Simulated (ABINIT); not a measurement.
**Convergence test for MgMoP2O7 (C2, 11 atoms in the cell)**

```
CELL_PARAMETERS angstrom
      3.43989    -4.33013     0.00000
      3.43989     4.33013     0.00000
     -1.11456     0.00000     4.46661
ATOMIC_POSITIONS crystal
  Mg 0.22827 0.77173 0.00000
  Mo 0.84805 0.15195 0.00000
  P  0.34991 0.24795 0.58605
  P  0.75205 0.65009 0.41395
  O  0.61387 0.38613 0.50000
  O  0.43917 0.07443 0.78905
  O  0.92557 0.56083 0.21095
  O  0.18538 0.09318 0.28588
  O  0.90682 0.81462 0.71412
  O  0.23022 0.43994 0.73750
  O  0.56006 0.76978 0.26250
```
Moments meant for the start (each program seeds them in its own way; μB, in the order of the atoms Mg Mo P P O O O O O O O): 0.0 2.0 0.0 0.0 0.0 0.0 0.0 0.0 0.0 0.0 0.0.

Method: PBEsol, norm-conserving pseudopotentials (PseudoDojo nc-sr-04 PBEsol standard) (plane waves; ABINIT).

The starting cell comes from a database of computed structures (which also holds hypothetical and non-ambient phases and stackings), without a prior relaxation at this level. With one magnetic atom in the cell only a parallel order is possible. In the base run, with a pressure of about -6 GPa the cell is away from its equilibrium volume at this level.

Held fixed: pseudos = [Mg.upf, Mo.upf, P.upf, O.upf]; ecut = 42 Ha; nsppol = 2; occopt = 7; tsmear = 0.00036749 Ha; nshiftk = 1; shiftk = 0 0 0; potentials = PseudoDojo nc-sr-04 PBEsol standard; nband = 49; kptopt = 1; nstep = 50; tolvrs = 1e-11.

One setting was refined from run 1 to run 5; energies are per atom, relative to the last run. The plane-wave count is the largest number stored at any k-point; ABINIT stores only about half of them at k-points that time reversal maps onto themselves, so a jump in it need not mean a larger basis.

| run | ΔF (meV/atom) | pressure (GPa) | largest force (eV/Å) | gap on the mesh (eV) | size of the net moment (μB/atom) | k-points | plane waves |
|---|---|---|---|---|---|---|---|
| 1 | 34.2 | -7.37 | 0.801 | – | 0.36 | 1 | 5831 |
| 2 | 30.2 | -5.81 | 0.801 | – | 0.36 | 2 | 5843 |
| 3 | 1.03 | -6.08 | 0.539 | 1.432 | 0.36 | 6 | 5853 |
| 4 | 0.34 | -6.10 | 0.544 | 1.526 | 0.36 | 6 | 11680 |
| 5 | 0.00 | -6.10 | 0.544 | 1.483 | 0.36 | 10 | 11702 |

Task: Which keyword was swept, and over which values? Give one series that fits the table.

Result: Several series of values could match; the one computed here: ngkpt, over 1 1 1, 1 1 2, 2 2 2, 2 2 3, 3 3 3.
